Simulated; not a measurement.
Consider Se (space group P3_121, No. 152; a = 4.0391 Å, c = 5.1204 Å; made of chains).

Levels (PAW, earlier PAW set): PBEsol (420 eV, no spin-orbit coupling); r2SCAN (500 eV, without spin-orbit coupling); HSE06 (420 eV, no spin-orbit coupling); PBEsol+SOC (420 eV, with spin-orbit coupling); HSE06+SOC (420 eV, spin-orbit coupling included).

One geometry, relaxed with PBEsol, under each level:

```tsv
level	band gap	lowest conduction level above the VBM at special points	electron mass	pressure
PBEsol	0.39 eV	H 0.39 eV; A 0.82 eV; L 1.22 eV; M 1.35 eV	0.087 mₑ (at H)	0.0 kbar
r2SCAN	…	…	…	…
HSE06	1.09 eV	H 1.09 eV; A 1.49 eV; L 1.91 eV; Γ 2.14 eV	–	–
PBEsol+SOC	0.32 eV	H 0.32 eV; A 0.69 eV; L 1.14 eV; M 1.28 eV	0.084 mₑ (at H)	0.8 kbar
HSE06+SOC	1.02 eV	H 1.02 eV; A 1.37 eV; L 1.84 eV; Γ 1.93 eV	–	–
```

### Question
Give the withheld r2SCAN results.

### Answer

- r2SCAN, band gap: 0.67 eV
- r2SCAN, lowest conduction level above the VBM at special points: H 0.67 eV; A 1.00 eV; L 1.45 eV; M 1.62 eV
- r2SCAN, electron mass: 0.100 mₑ along c, 0.13 mₑ across (at H)
- r2SCAN, pressure: 18.5 kbar

Single points use the geometry relaxed with PBEsol. Their cutoffs differ, which shifts pressures a little. HSE06 was sampled on its mesh, a few special points and the semilocal edge points, so its gap is an upper bound. The spin-orbit shifts are approximate. Effective masses come from finite differences of ±0.01 Å⁻¹. Stability against distortions was not tested. No dispersion term is included in the PBEsol runs.
